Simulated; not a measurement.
Strongest site found for several adsorbates on zinc-blende InP (110) (In + P on top).

Host crystal: zinc-blende InP, with a band gap (PBE, scalar-relativistic without spin-orbit coupling).

Computed with PBE (plane waves to 420 eV, PAW).

Counted are starts at which the adsorbate stayed whole and on top. Thin slabs; no dispersion, zero-point or thermal terms; negative values mean binding.

```
adsorbate, area an adsorbate          reference   bonded to  E_ads (eV)  shortest bond to the host (Å)
----------------------------  -----------------  ----------  ----------  -----------------------------
S, 25 Å²                                ⅛ S8(g)           P         [?]                           2.07
O, 50 Å²                                ½ O2(g)           P       -1.70                           1.52
Li, 25 Å²                     an atom of bcc Li  2 In + 2 P         [?]                            [?]
Cu, 25 Å²                     an atom of fcc Cu  4 In + 3 P         [?]                           2.38
Al, 50 Å²                     an atom of fcc Al    In + 2 P        0.54                           2.41
```

Task: Fill in the missing entries.

Result: 
- S, 25 Å², E_ads (eV): -0.15
- Li, 25 Å², E_ads (eV): -0.50
- Li, 25 Å², shortest bond to the host (Å): 2.56
- Cu, 25 Å², E_ads (eV): 0.96
